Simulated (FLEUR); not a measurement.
**Converging the basis cutoff: Re (P-3m1, 2 atoms in the cell)**

```yaml
crystal:
  lattice:
    - [1.37310, -2.37828, 0.00000]
    - [1.37310, 2.37828, 0.00000]
    - [0.00000, 0.00000, 4.43770]
  atoms:
    - { symbol: Re, position: [0.33333, 0.66667, 0.26127] }
    - { symbol: Re, position: [0.66667, 0.33333, 0.75000] }
```

Method of the run: PBE, all-electron FLAPW (FLEUR), scalar-relativistic valence in FLEUR.

Base settings: Kmax = 4.2 1/bohr; GmaxXC = 16.8 1/bohr; xcFunctional = pbe; jspins = 1; l_soc = F; mode = hist; fermiSmearingEnergy = 0.00367493 Htr; mesh (inpgen div1-3) = 5 5 3; inpgen gamma flag = false; Gmax = 16.8 1/bohr.

Moved along: Gmax, GmaxXC.

The second cell is the first with its lattice scaled by 0.98.

The mesh stays at the base's, so the ladder's end is converged at best in this setting alone.

Only quantities that move along the ladder and can be compared are tabulated.

The starting cell has typed, rounded lattice constants, without a prior relaxation at this level. Its lattice was rescaled by up to half a per cent. One atom was moved a little off its site on purpose. Spin polarisation is off. Values depend on the basis (sphere radii, cutoffs, local orbitals), which need not be converged.

Steps (Kmax): 2.48 1/bohr; 2.66 1/bohr; 2.82 1/bohr; 2.97 1/bohr; 3.11 1/bohr; 3.25 1/bohr; 3.51 1/bohr; 3.76 1/bohr; 3.98 1/bohr; 4.2 1/bohr; 4.4 1/bohr; 4.6 1/bohr; 4.88 1/bohr; 5.14 1/bohr; 5.56 1/bohr.

What is the coarsest Kmax that holds the forces within 0.02 eV/Å of the last step, with all finer ones?

3.25 1/bohr; the step before is off by 0.033 eV/Å.

What is the coarsest Kmax that holds the energy of the compressed cell less the first within 2 meV/atom of the last step, with all finer ones?

3.51 1/bohr; the step before is off by 10 meV/atom.

What is the state of the free energy at the end of the ladder?

Still drifting one way, by 0.98 meV/atom over the last two steps, so the last step is no safe reference.

| Kmax | free energy less the last step's (meV/atom) | energy of the compressed cell less the first (meV/atom) | largest difference of a force vector from the last step's (eV/Å) |
|---|---|---|---|
| 2.48 1/bohr | 4854.32 | 229.80 | 1.676 |
| 2.66 1/bohr | 2525.38 | 25.17 | 0.572 |
| 2.82 1/bohr | 1222.21 | 156.58 | 0.139 |
| 2.97 1/bohr | 605.27 | 158.90 | 0.070 |
| 3.11 1/bohr | 346.36 | 131.81 | 0.033 |
| 3.25 1/bohr | 187.13 | 143.47 | 0.016 |
| 3.51 1/bohr | 70.53 | 132.61 | 0.001 |
| 3.76 1/bohr | 27.35 | 134.76 | 0.002 |
| 3.98 1/bohr | 11.86 | 134.66 | 0.003 |
| 4.2 1/bohr | 5.48 | 134.18 | 0.003 |
| 4.4 1/bohr | 3.05 | 133.96 | 0.002 |
| 4.6 1/bohr | 1.88 | 133.86 | 0.002 |
| 4.88 1/bohr | 0.98 | 133.73 | 0.001 |
| 5.14 1/bohr | 0.49 | 133.60 | 0.001 |
| 5.56 1/bohr | 0.00 | 133.40 | 0.000 |

Two neighbours can agree and both be off: 3.76 1/bohr and 3.98 1/bohr differ by 0.10 meV/atom in the energy of the compressed cell less the first, yet lie about 1.3 meV/atom from the last step.
